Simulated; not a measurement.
What uniaxial strain ε_zz = −3.00 % does to PtS2

The parent structure is PtS₂ in the CdI2 type structure (space group P-3m1, No. 164; a = 3.560 Å, c = 4.382 Å; layered; relaxed with 0.1 eV smearing). Axes: x lies along a and z along c of the hexagonal cell.

It is then changed as follows: the cell is compressed by 3.00 % along z with no lateral relaxation; the atoms relax in the strained cell.

All numbers come from Kohn–Sham DFT with the PBEsol-D3(BJ) functional, run with PAW and 420 eV plane waves, no spin-orbit coupling. Γ-centred 19×19×13 mesh, Fermi–Dirac width 0.1 eV.

```tsv
quantity	base	changed	shift
space group	P-3m1 (No. 164)	P-3m1 (No. 164)	–
shortest interatomic distance	2.374 Å	2.368 Å	-0.006 Å
energy relative to the base (free energy F)	0 meV/atom	+4.4 meV/atom	+4.4 meV/atom
pressure (mean of the normal stresses, compression positive)	0.0 GPa	2.2 GPa	+2.2 GPa
band gap	zero	zero	–
stress (xx, yy, zz, yz, xz, xy; compression positive)	–	(1.7, 1.7, 3.1, 0.0, 0.0, 0.0) GPa	–
```

Final structure:

```yaml
crystal:
  lattice:
    - [3.55953, 0.00000, 0.00000]
    - [-1.77976, 3.08264, 0.00000]
    - [0.00000, 0.00000, 4.25099]
  atoms:
    - { symbol: Pt, position: [0.00000, 0.00000, 0.00000] }
    - { symbol: S, position: [0.33333, 0.66667, 0.27688] }
    - { symbol: S, position: [0.66667, 0.33333, 0.72312] }
```

Whether these cells are dynamically stable was not tested. The final runs are not spin-polarised. PBEsol-D3(BJ) pulls the layers much too close here: c is far shorter than in real PtS2, which is a semiconductor. The zero gap and the response to strain along z belong to this collapsed cell and not to the real material.
